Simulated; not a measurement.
This input is the reference run, Te (space group P3_121, No. 152; made of chains), computed with plane-wave PAW DFT at the PBE level (420 eV), no spin-orbit coupling:

Input:
```yaml
crystal:
  lattice:
    - [4.5208985853, 0, 0]
    - [-2.2604492926, 3.9152130228, 0]
    - [0, 0, 5.9542696215]
  atoms:
    - { symbol: Te, position: [0.268112969, 0, 0.3333333333] }
    - { symbol: Te, position: [0, 0.268112969, 0.6666666667] }
    - { symbol: Te, position: [0.731887031, 0.731887031, 0] }
basis: { ecutwfc: 420, ecutrho_ratio: 4, xc_grid: 2, fft_grid_basis: typed }
kpoints: { mp_grid: { grid: [9, 9, 6] } }
hamiltonian:
  xc: pbe
  dispersion: none
  pseudopotentials: { kind: paw }
scf: { occupations: { method: fermi_dirac, width: 0.05 }, convergence: { dr2_threshold: 0.0000000003 } }
output: { forces: true, stress: true }
```

Question: Write the input for this change: uniaxial stress, 0.5 GPa compression along x; all other stress components relax to zero.

Answer: 
Input:
```yaml
crystal:
  lattice:
    - [4.5208985853, 0, 0]
    - [-2.2604492926, 3.9152130228, 0]
    - [0, 0, 5.9542696215]
  atoms:
    - { symbol: Te, position: [0.268112969, 0, 0.3333333333] }
    - { symbol: Te, position: [0, 0.268112969, 0.6666666667] }
    - { symbol: Te, position: [0.731887031, 0.731887031, 0] }
basis: { ecutwfc: 420, ecutrho_ratio: 4, xc_grid: 2, fft_grid_basis: typed }
kpoints: { mp_grid: { grid: [9, 9, 6] } }
hamiltonian:
  xc: pbe
  dispersion: none
  pseudopotentials: { kind: paw }
scf: { occupations: { method: fermi_dirac, width: 0.05 } }
relax: { f_tol: 0.005, max_steps: 50, cell: { stress_tol: 0.01, sigma_target: [0.5, 0, 0, 0, 0, 0] } }
output: { forces: true, stress: true }
checkpoint: { write: state.ck, write_every: 1000 }
```
This is the input that was run.

Load acts through the strain it causes; cell and atoms are relaxed under it. sigma_target is in GPa, compression positive, in the order xx, yy, zz, yz, xz, xy. Stability under load was not tested beyond the relaxation. No dispersion term is included, though the crystal is made of layers, chains or molecules, so its spacings can come out too wide.
